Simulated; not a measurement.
Time series of an NVE run of MgO (rock salt), cell Mg32O32, started from the crystal and equilibrated with a Langevin thermostat before t = 0 [in the run: it stayed crystalline; density 3.17 g/cm³, volume +13 % from the start crystal's; under uneven stress (diagonal components 0.7 GPa apart)]. Calculation: r2SCAN (plane waves, PAW). Free energies are counted from the first row's. On the run's last frame a denser k-mesh moved the forces by 0.008 eV/Å rms, the static pressure by 0.02 GPa and the free energy by -7 meV/atom, which is about how far such values are converged.

| t (fs) | F − F0 (eV) | E_kin (eV) | P (GPa) | gap at the supercell's Γ (eV) |
|---|---|---|---|---|
| 0.0 | 0.000 | 23.711 | 0.54 | 2.83 |
| 15.0 | 0.779 | 22.942 | 0.77 | 2.69 |
| 30.0 | 1.584 | 22.135 | 0.85 | 2.96 |
| 45.0 | 1.510 | 22.203 | 1.10 | 2.99 |
| 60.0 | 0.680 | 23.036 | 1.19 | 3.19 |
| 75.0 | 0.618 | 23.101 | 1.67 | 3.09 |
| 90.0 | -0.421 | 24.138 | -0.05 | 2.93 |
| 105.0 | 1.421 | 22.295 | 2.38 | 3.10 |
| 120.0 | 4.709 | 19.014 | 3.27 | 2.92 |
| 135.0 | -0.873 | 24.587 | 1.34 | 3.21 |
| 150.0 | -0.266 | 23.981 | 1.21 | 3.19 |
| 165.0 | 1.248 | 22.466 | 1.80 | 3.30 |
| 180.0 | -0.243 | 23.958 | 1.14 | 3.07 |
| 195.0 | 0.933 | 22.785 | 2.92 | 3.01 |
| 210.0 | 1.755 | 21.964 | 1.47 | 2.62 |
| 225.0 | 1.530 | 22.184 | 2.53 | 2.69 |
| 240.0 | 1.998 | 21.721 | 3.58 | 2.86 |
| 255.0 | -2.832 | 26.543 | 0.67 | 3.42 |
| 270.0 | 1.312 | 22.406 | 3.10 | 3.30 |
| 285.0 | 0.667 | 23.050 | 2.25 | 3.47 |
| 300.0 | 2.101 | 21.616 | 1.24 | 2.78 |
| 315.0 | -0.147 | 23.862 | 0.69 | 3.09 |
| 330.0 | 1.315 | 22.405 | 1.42 | 2.90 |
| 345.0 | 2.575 | 21.149 | 2.56 | 3.09 |
| 360.0 | -0.306 | 24.023 | 0.15 | 2.78 |
| 375.0 | 0.655 | 23.063 | 0.23 | 2.92 |
| 390.0 | 0.633 | 23.085 | 1.17 | 3.16 |
| 405.0 | 0.791 | 22.919 | 3.21 | 2.83 |
| 420.0 | 0.578 | 23.138 | 3.71 | 3.28 |
| 435.0 | 0.599 | 23.121 | 2.01 | 2.89 |
| 450.0 | -0.937 | 24.653 | 1.00 | 2.97 |
| 465.0 | 0.982 | 22.739 | 0.44 | 3.12 |
| 480.0 | 0.927 | 22.787 | 1.78 | 3.25 |
| 495.0 | 0.897 | 22.819 | 2.52 | 2.80 |
| 510.0 | 0.507 | 23.210 | 2.47 | 2.82 |
| 525.0 | 0.665 | 23.051 | 1.26 | 2.90 |
| 540.0 | 0.156 | 23.560 | 0.29 | 3.32 |
| 555.0 | 0.718 | 22.996 | 1.20 | 2.84 |
| 570.0 | -0.834 | 24.552 | 0.19 | 3.20 |
| 585.0 | 1.499 | 22.220 | 0.99 | 2.87 |
| 600.0 | 1.929 | 21.788 | 2.36 | 3.01 |
| 615.0 | -1.129 | 24.845 | 1.15 | 3.25 |
| 630.0 | 0.471 | 23.248 | 1.15 | 3.03 |
| 645.0 | 3.256 | 20.464 | 3.14 | 3.03 |
| 660.0 | -0.016 | 23.731 | 1.48 | 3.03 |
| 675.0 | 0.167 | 23.550 | 1.43 | 2.98 |
| 690.0 | 2.561 | 21.161 | 1.91 | 2.44 |
| 705.0 | 0.258 | 23.457 | 0.77 | 3.07 |
| 720.0 | 1.860 | 21.866 | 0.27 | 2.33 |
| 735.0 | -1.546 | 25.259 | -0.43 | 3.29 |
| 750.0 | 1.958 | 21.756 | 0.87 | 3.18 |
| 765.0 | 0.684 | 23.037 | -0.82 | 2.92 |
| 780.0 | -1.602 | 25.316 | 2.07 | 2.88 |
| 795.0 | 1.194 | 22.525 | 3.75 | 2.94 |
| 810.0 | 3.880 | 19.839 | 1.77 | 3.01 |
| 825.0 | 1.799 | 21.919 | 2.25 | 3.23 |
| 840.0 | -2.211 | 25.929 | 0.28 | 3.51 |
| 855.0 | -1.406 | 25.122 | 0.70 | 3.31 |
| 870.0 | 5.188 | 18.535 | 3.37 | 3.06 |
| 885.0 | 1.608 | 22.109 | 2.62 | 3.34 |
| 900.0 | 0.932 | 22.789 | 1.62 | 2.91 |
| 915.0 | -1.231 | 24.944 | 0.59 | 3.36 |
| 930.0 | 1.338 | 22.382 | 1.60 | 2.90 |
| 945.0 | -0.756 | 24.471 | -0.77 | 2.87 |
| 960.0 | 1.362 | 22.359 | 1.37 | 3.05 |
| 975.0 | 0.880 | 22.836 | 2.00 | 3.18 |
| 990.0 | 1.431 | 22.286 | 2.11 | 3.17 |
| 1005.0 | 0.198 | 23.519 | -0.53 | 3.36 |
| 1020.0 | -0.518 | 24.241 | 0.44 | 3.42 |
| 1035.0 | -1.701 | 25.419 | 0.92 | 3.19 |
| 1050.0 | 3.709 | 20.016 | 1.66 | 2.72 |
| 1065.0 | 2.955 | 20.763 | 2.50 | 3.11 |
| 1080.0 | 2.660 | 21.062 | 2.60 | 3.16 |
| 1095.0 | -1.914 | 25.633 | 0.50 | 3.27 |
| 1110.0 | 0.569 | 23.151 | 1.19 | 3.22 |

Problem. Estimate the mean temperature and pressure of the run and judge its energy conservation.

Solution. With 3N − 3 = 189 degrees of freedom, T = 2⟨E_kin⟩/((3N − 3)k_B) = 2816 ± 9 K over all steps; mean pressure 1.47 ± 0.12 GPa; F + E_kin drifts by 0.03 meV/atom per ps, negligible against the kinetic energy. The gap at the supercell's Γ point averages 3.04 eV.
